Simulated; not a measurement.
Starting geometry of a relaxation of a model of amorphous Al28O44Si, as a machine-learned potential (CHGNet) left it. It is a model cell: composition and starting density were chosen by hand, and all elements were melted together.

```yaml
crystal:
  lattice:
    - [9.31406, 0.00000, 0.00000]
    - [0.00000, 9.31406, 0.00000]
    - [0.00000, 0.00000, 9.31406]
  atoms:
    - { symbol: Al, position: [0.81282, 0.17637, 0.81022] }
    - { symbol: Al, position: [0.14829, 0.59262, 0.28505] }
    - { symbol: Al, position: [0.42040, 0.18318, 0.20877] }
    - { symbol: Al, position: [0.71447, 0.12690, 0.41673] }
    - { symbol: Al, position: [0.18088, 0.05693, 0.33530] }
    - { symbol: Al, position: [0.83436, 0.51753, 0.73403] }
    - { symbol: Al, position: [0.25251, 0.87273, 0.77681] }
    - { symbol: Al, position: [0.99169, 0.34095, 0.48270] }
    - { symbol: Al, position: [0.53769, 0.33046, 0.72109] }
    - { symbol: Al, position: [0.74328, 0.59655, 0.07901] }
    - { symbol: Al, position: [0.87829, 0.80722, 0.82870] }
    - { symbol: Al, position: [0.32613, 0.57009, 0.74164] }
    - { symbol: Al, position: [0.10412, 0.66532, 0.95069] }
    - { symbol: Al, position: [0.58081, 0.74235, 0.88383] }
    - { symbol: Al, position: [0.40382, 0.05865, 0.57175] }
    - { symbol: Al, position: [0.28130, 0.34555, 0.50033] }
    - { symbol: Al, position: [0.51450, 0.05174, 0.89375] }
    - { symbol: Al, position: [0.03699, 0.68994, 0.57196] }
    - { symbol: Al, position: [0.39478, 0.83954, 0.13750] }
    - { symbol: Al, position: [0.08539, 0.34281, 0.81948] }
    - { symbol: Al, position: [0.45454, 0.54902, 0.20328] }
    - { symbol: Al, position: [0.55531, 0.59088, 0.54800] }
    - { symbol: Al, position: [0.69334, 0.37435, 0.29373] }
    - { symbol: Al, position: [0.03911, 0.03242, 0.60233] }
    - { symbol: Al, position: [0.74187, 0.91785, 0.59810] }
    - { symbol: Al, position: [0.32345, 0.32865, 0.97857] }
    - { symbol: Al, position: [0.98297, 0.80734, 0.19699] }
    - { symbol: Al, position: [0.04631, 0.04139, 0.98864] }
    - { symbol: O, position: [0.48460, 0.68342, 0.73158] }
    - { symbol: O, position: [0.18746, 0.49708, 0.88368] }
    - { symbol: O, position: [0.40121, 0.98835, 0.75193] }
    - { symbol: O, position: [0.53282, 0.82304, 0.27375] }
    - { symbol: O, position: [0.37269, 0.51007, 0.55837] }
    - { symbol: O, position: [0.33105, 0.00352, 0.21344] }
    - { symbol: O, position: [0.89451, 0.35262, 0.81203] }
    - { symbol: O, position: [0.60010, 0.20436, 0.27981] }
    - { symbol: O, position: [0.03567, 0.14480, 0.43951] }
    - { symbol: O, position: [0.41771, 0.24483, 0.60429] }
    - { symbol: O, position: [0.23056, 0.98017, 0.52151] }
    - { symbol: O, position: [0.37173, 0.38582, 0.15446] }
    - { symbol: O, position: [0.75210, 0.63881, 0.88982] }
    - { symbol: O, position: [0.26303, 0.78137, 0.95002] }
    - { symbol: O, position: [0.97930, 0.83699, 0.98749] }
    - { symbol: O, position: [0.06205, 0.98606, 0.18697] }
    - { symbol: O, position: [0.15090, 0.22831, 0.95795] }
    - { symbol: O, position: [0.70404, 0.87857, 0.78482] }
    - { symbol: O, position: [0.52300, 0.89116, 0.99445] }
    - { symbol: O, position: [0.10545, 0.99853, 0.79089] }
    - { symbol: O, position: [0.42236, 0.41699, 0.83912] }
    - { symbol: O, position: [0.79007, 0.95439, 0.37453] }
    - { symbol: O, position: [0.77765, 0.42982, 0.14172] }
    - { symbol: O, position: [0.05742, 0.73361, 0.37936] }
    - { symbol: O, position: [0.87083, 0.09286, 0.95988] }
    - { symbol: O, position: [0.20766, 0.71642, 0.66948] }
    - { symbol: O, position: [0.93309, 0.84860, 0.62303] }
    - { symbol: O, position: [0.13004, 0.31434, 0.63589] }
    - { symbol: O, position: [0.04525, 0.62330, 0.12769] }
    - { symbol: O, position: [0.98133, 0.64462, 0.79326] }
    - { symbol: O, position: [0.30778, 0.20794, 0.36597] }
    - { symbol: O, position: [0.66060, 0.46282, 0.65499] }
    - { symbol: O, position: [0.93335, 0.52228, 0.56259] }
    - { symbol: O, position: [0.80747, 0.29712, 0.42471] }
    - { symbol: O, position: [0.43205, 0.17143, 0.01321] }
    - { symbol: O, position: [0.84718, 0.09517, 0.63887] }
    - { symbol: O, position: [0.57272, 0.51351, 0.35439] }
    - { symbol: O, position: [0.67958, 0.74130, 0.50039] }
    - { symbol: O, position: [0.55230, 0.62411, 0.05826] }
    - { symbol: O, position: [0.13713, 0.43194, 0.38311] }
    - { symbol: O, position: [0.62515, 0.18777, 0.81014] }
    - { symbol: O, position: [0.31284, 0.67092, 0.22686] }
    - { symbol: O, position: [0.79610, 0.73766, 0.20914] }
    - { symbol: O, position: [0.58930, 0.02801, 0.52926] }
    - { symbol: Si, position: [0.68887, 0.81287, 0.33310] }
```

Level of theory: PBE, scalar-relativistic without spin-orbit coupling (plane waves to 420 eV, PAW). Sampling: the zone centre alone; Fermi-Dirac width 0.02 eV; no spin polarisation. The cell may change its shape at fixed volume.

Neighbours within Al-Al 2.66 Å, Al-O 2.48 Å, Al-Si 2.55 Å, O-O 1.58 Å, O-Si 2.12 Å, Si-Si 2.60 Å count as bonded. Two cations that share two anions don't count as bonded, nor two that share one unless they lie closer than Al-Al 2.59 Å, Al-Si 2.48 Å, Si-Si 2.38 Å.

Problem. What does the relaxation do?

Solution. The energy falls by 21 meV/atom in 12 steps, and the largest force component goes from 0.26 to 0.024 eV/Å. The cubic cell distorts at fixed volume to the lattice vectors [9.590, -0.402, -0.106], [-0.402, 9.361, -0.031] and [-0.106, -0.031, 9.018] Å. The calculation finished and met its thresholds. Stress components of up to 1.3 GPa stay. Mean coordination at one set of cut-offs (metal atoms count anions alone where O, N, F or Cl are present): Al 4.68 to 4.71, O 3.07 to 3.09, Si 4.00 to 4.00.

Problem. How do the atoms move (Å, apart from the cell's own change and a common shift)?

Solution. 
```json
[
 {"atom": "O34", "dx": "0.14", "dy": "-0.12", "dz": "0.27"},
 {"atom": "O32", "dx": "0.02", "dy": "-0.30", "dz": "-0.02"},
 {"atom": "O59", "dx": "-0.18", "dy": "0.09", "dz": "-0.15"},
 {"atom": "O63", "dx": "-0.22", "dy": "-0.11", "dz": "0.00"},
 {"atom": "O42", "dx": "-0.06", "dy": "0.22", "dz": "0.07"},
 {"atom": "O40", "dx": "0.21", "dy": "-0.02", "dz": "-0.01"},
 {"atom": "O53", "dx": "0.07", "dy": "0.08", "dz": "0.14"},
 {"atom": "O70", "dx": "-0.01", "dy": "-0.11", "dz": "-0.13"},
 {"atom": "O49", "dx": "-0.12", "dy": "-0.07", "dz": "-0.09"},
 {"atom": "O30", "dx": "0.03", "dy": "0.16", "dz": "-0.04"},
 {"atom": "Al4", "dx": "-0.09", "dy": "-0.04", "dz": "-0.11"},
 {"atom": "Al1", "dx": "-0.03", "dy": "0.02", "dz": "0.13"},
 {"atom": "Al7", "dx": "-0.06", "dy": "0.12", "dz": "-0.04"},
 {"atom": "O64", "dx": "0.04", "dy": "-0.01", "dz": "0.13"},
 {"atom": "O69", "dx": "0.00", "dy": "0.05", "dz": "0.13"},
 {"atom": "O45", "dx": "-0.03", "dy": "0.12", "dz": "0.05"},
 {"atom": "O67", "dx": "0.06", "dy": "-0.04", "dz": "-0.10"},
 {"atom": "O38", "dx": "0.02", "dy": "-0.03", "dz": "-0.12"},
 {"atom": "Al21", "dx": "0.07", "dy": "0.10", "dz": "0.02"},
 {"atom": "Al24", "dx": "-0.06", "dy": "0.05", "dz": "0.10"},
 {"atom": "Al20", "dx": "-0.01", "dy": "0.11", "dz": "0.05"},
 {"atom": "O50", "dx": "-0.11", "dy": "0.04", "dz": "-0.03"},
 {"atom": "Al17", "dx": "-0.05", "dy": "0.01", "dz": "0.10"},
 {"atom": "O39", "dx": "-0.03", "dy": "0.05", "dz": "0.09"},
 {"atom": "O33", "dx": "-0.01", "dy": "0.01", "dz": "-0.10"},
 {"atom": "O56", "dx": "0.01", "dy": "0.10", "dz": "0.02"},
 {"atom": "O44", "dx": "0.10", "dy": "-0.02", "dz": "0.03"},
 {"atom": "Si73", "dx": "0.02", "dy": "-0.10", "dz": "-0.02"},
 {"atom": "Al5", "dx": "-0.02", "dy": "-0.04", "dz": "0.09"},
 {"atom": "O46", "dx": "0.09", "dy": "-0.02", "dz": "0.05"},
 {"atom": "O48", "dx": "0.05", "dy": "0.06", "dz": "0.06"},
 {"atom": "O61", "dx": "0.00", "dy": "-0.04", "dz": "-0.09"},
 {"atom": "Al6", "dx": "0.02", "dy": "-0.06", "dz": "-0.07"},
 {"atom": "O58", "dx": "0.02", "dy": "0.05", "dz": "-0.08"},
 {"atom": "O62", "dx": "0.02", "dy": "-0.07", "dz": "-0.05"},
 {"atom": "O41", "dx": "0.05", "dy": "-0.02", "dz": "-0.08"},
 {"atom": "Al13", "dx": "0.04", "dy": "0.06", "dz": "-0.05"},
 {"atom": "O36", "dx": "-0.09", "dy": "0.01", "dz": "0.00"},
 {"atom": "O57", "dx": "-0.05", "dy": "0.01", "dz": "-0.07"},
 {"atom": "O65", "dx": "0.08", "dy": "-0.01", "dz": "0.02"},
 {"atom": "Al10", "dx": "-0.03", "dy": "-0.06", "dz": "-0.06"},
 {"atom": "O51", "dx": "-0.07", "dy": "-0.02", "dz": "-0.04"},
 {"atom": "Al11", "dx": "0.00", "dy": "-0.07", "dz": "-0.05"},
 {"atom": "Al15", "dx": "0.06", "dy": "-0.05", "dz": "-0.03"},
 {"atom": "Al14", "dx": "0.07", "dy": "0.03", "dz": "0.03"},
 {"atom": "Al27", "dx": "0.04", "dy": "-0.05", "dz": "-0.04"},
 {"atom": "O29", "dx": "0.05", "dy": "-0.06", "dz": "-0.01"},
 {"atom": "O52", "dx": "0.06", "dy": "0.00", "dz": "-0.04"},
 {"atom": "O68", "dx": "-0.04", "dy": "-0.01", "dz": "-0.06"},
 {"atom": "Al12", "dx": "-0.02", "dy": "0.01", "dz": "-0.07"},
 {"atom": "O31", "dx": "0.06", "dy": "-0.03", "dz": "-0.01"},
 {"atom": "Al3", "dx": "-0.06", "dy": "-0.01", "dz": "0.04"},
 {"atom": "Al9", "dx": "-0.04", "dy": "-0.04", "dz": "0.05"},
 {"atom": "O37", "dx": "0.01", "dy": "-0.04", "dz": "0.06"},
 {"atom": "Al16", "dx": "-0.05", "dy": "-0.02", "dz": "-0.03"},
 {"atom": "O47", "dx": "0.04", "dy": "0.01", "dz": "0.06"},
 {"atom": "Al26", "dx": "0.03", "dy": "-0.06", "dz": "0.01"},
 {"atom": "Al28", "dx": "-0.01", "dy": "0.05", "dz": "0.04"},
 {"atom": "O54", "dx": "0.04", "dy": "0.02", "dz": "-0.03"},
 {"atom": "Al25", "dx": "-0.01", "dy": "0.05", "dz": "0.01"},
 {"atom": "O66", "dx": "0.01", "dy": "0.01", "dz": "0.06"},
 {"atom": "Al8", "dx": "0.00", "dy": "-0.04", "dz": "-0.04"},
 {"atom": "Al2", "dx": "-0.03", "dy": "0.00", "dz": "-0.05"},
 {"atom": "Al19", "dx": "-0.04", "dy": "-0.01", "dz": "0.03"},
 {"atom": "Al22", "dx": "0.00", "dy": "-0.03", "dz": "0.04"},
 {"atom": "O43", "dx": "-0.03", "dy": "0.04", "dz": "-0.01"},
 {"atom": "O35", "dx": "0.03", "dy": "0.04", "dz": "0.01"},
 {"atom": "O55", "dx": "0.01", "dy": "0.02", "dz": "-0.04"},
 {"atom": "O71", "dx": "0.03", "dy": "-0.04", "dz": "0.02"},
 {"atom": "Al23", "dx": "-0.01", "dy": "0.03", "dz": "0.04"},
 {"atom": "O60", "dx": "-0.02", "dy": "-0.03", "dz": "0.00"},
 {"atom": "O72", "dx": "0.01", "dy": "0.00", "dz": "0.03"},
 {"atom": "Al18", "dx": "0.00", "dy": "0.03", "dz": "0.00"}
]
```
